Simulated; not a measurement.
PBE against PBEsol: hypothetical R3c PbZrO3, pressure −2 GPa

Consider PbZrO3 (space group R3c, No. 161; a = 5.9120 Å, c = 14.6973 Å (hexagonal axes); a hypothetical phase, not in the database extracts checked).

(Cell as relaxed with PBE.)

Levels (PAW): PBE (420 eV, scalar-relativistic without spin-orbit coupling); PBEsol (420 eV, no spin-orbit coupling).

Each level relaxes its own structure.

```csv
base,PBE,PBEsol
volume per atom,14.83 Å³,14.22 Å³
lattice parameter a,5.912 Å,5.843 Å
band gap,3.06 eV,2.95 eV
```

The change: a negative pressure, −2 GPa.

```json
[
 {"quantity": "lattice parameter a", "PBE": "5.960 Å", "PBEsol": "[?]"},
 {"quantity": "shift of the gap caused by the change", "PBE": "+0.08 eV", "PBEsol": "[?]"},
 {"quantity": "mean gap deformation potential ΔEg/Δln V", "PBE": "+2.5 eV", "PBEsol": "[?]"}
]
```

**Question.** Given the PBE results, estimate those of PBEsol.

**Answer.** 
- lattice parameter a, PBEsol: 5.873 Å
- shift of the gap caused by the change, PBEsol: +0.04 eV
- mean gap deformation potential ΔEg/Δln V, PBEsol: +2.1 eV

PBE's lattice parameter a lies 0.0879 Å above PBEsol's (1.5 %); PBE's shift of the gap caused by the change lies 0.04 eV above PBEsol's; PBE's mean gap deformation potential ΔEg/Δln V lies 0.45 eV above PBEsol's. Neither level is exact; PBEsol is the comparison here, not a measurement.

With Pb present, leaving out spin-orbit coupling can change the band edges. Load acts through the strain it causes; cell and atoms are relaxed under it. Stability against distortions was not tested.
